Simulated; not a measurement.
## Worked sum: formation energy of CaCl2 (rutile, P4₂/mnm) from the elements

Consider the formation energy of CaCl2 (rutile, P4₂/mnm) from the elements. Reaction: Ca (fcc) + Cl2 (gas) → CaCl2 (rutile). A negative value means that the right-hand side lies lower. The value is per atom of the solid.

CaCl2 (rutile, P4₂/mnm), 6 atoms in the cell. Conventional cell: a = 6.4533 Å, b = 6.4533 Å, c = 4.1999 Å, α = 90.00°, β = 90.00°, γ = 90.00°.

Method: PAW, neutral cells at 0 K with nuclei at rest, on structures from PBE. The program runs with its default PAW set. Other levels take these structures. The lattices are those relaxed with PBE, so at other levels the solids can be strained. A dispersion term (D3(BJ), or D4 for r2SCAN) was computed beside these levels and is taken off wherever the name lacks it.

Total energies of the cells in eV, at zero smearing width. They compare only within one column; the weights balance every element.

```tsv
cell	atoms	weight	r2SCAN
CaCl2 (rutile)	6	+1	-7993.83921
Ca (fcc)	1	−2	-1821.67356
Cl2 (gas)	2	−2	-2167.03331
```

r2SCAN: (-7993.83921) − 2 × (-1821.67356) − 2 × (-2167.03331) = -16.425 eV; dividing by 6 atoms gives -2.74 eV/atom.

What follows from the r2SCAN value: A formula unit of CaCl2 has 3 atoms, so it forms with -2.7376 × 3 = -8.213 eV, or -792.4 kJ/mol at 96.485 kJ/mol per eV.
